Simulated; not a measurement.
**SiC: carrier doping**

Take SiC (space group Pnma, No. 62) as the base.

```
CELL_PARAMETERS angstrom
      5.81415     0.00000     0.00000
      0.00000     3.12514     0.00000
      0.00000     0.00000     5.18906
ATOMIC_POSITIONS crystal
  Si 0.15937 0.25000 0.40410
  Si 0.34063 0.75000 0.90410
  Si 0.84063 0.75000 0.59590
  Si 0.65937 0.25000 0.09590
  C  0.82462 0.25000 0.39609
  C  0.67538 0.75000 0.89609
  C  0.17538 0.75000 0.60391
  C  0.32462 0.25000 0.10391
```

Carriers are added at fixed cell with a uniform background; the Fermi–Dirac width is that of 300 K.

Level of theory: Kohn–Sham DFT with the PBEsol functional, run with PAW and 420 eV plane waves, without spin-orbit coupling.

Notes on the quantities. Fermi level from band edge: Fermi level relative to the doped band's edge (positive inside the band; to 0.05 eV).

```tsv
variant	largest internal atomic displacement	gap between the host's bands	Fermi level from band edge	gap character
undoped	–	2.49 eV	–	indirect, Γ → U
electrons 2.0×10^21 cm⁻³	0.016 Å	2.47 eV	+0.40 eV	indirect, Γ → U
electrons 3.0×10^21 cm⁻³	0.026 Å	2.46 eV	+0.50 eV	indirect, Γ → U
electrons 7.0×10^21 cm⁻³	0.061 Å	2.37 eV	+0.80 eV	indirect, k = (0.125, 0.067, 0) in the run's primitive reciprocal basis → k = (0, 0.467, 0) in the run's primitive reciprocal basis
electrons 2.0×10^22 cm⁻³	0.135 Å	2.12 eV	+1.30 eV	indirect, k = (0.125, 0.067, 0) in the run's primitive reciprocal basis → k = (0, 0.467, 0) in the run's primitive reciprocal basis
holes 2.0×10^21 cm⁻³	0.003 Å	2.55 eV	+0.30 eV	indirect, Γ → U
holes 3.0×10^21 cm⁻³	0.004 Å	2.58 eV	+0.35 eV	indirect, Γ → U
holes 7.0×10^21 cm⁻³	0.017 Å	2.71 eV	+0.50 eV	indirect, k = (0.125, 0.067, 0) in the run's primitive reciprocal basis → U
holes 2.0×10^22 cm⁻³	0.089 Å	2.98 eV	+0.85 eV	indirect, k = (0.125, 0.133, 0) in the run's primitive reciprocal basis → U
```

Carriers are added with a uniform compensating background; total energy and stress of such cells depend on the potential's zero and are not compared. Relaxations keep the symmetry of their start, so a distortion to a lower symmetry or another phase is not found. The base is a generated model structure; SiC need not exist in this form. This is not the ambient-pressure structure of SiC.
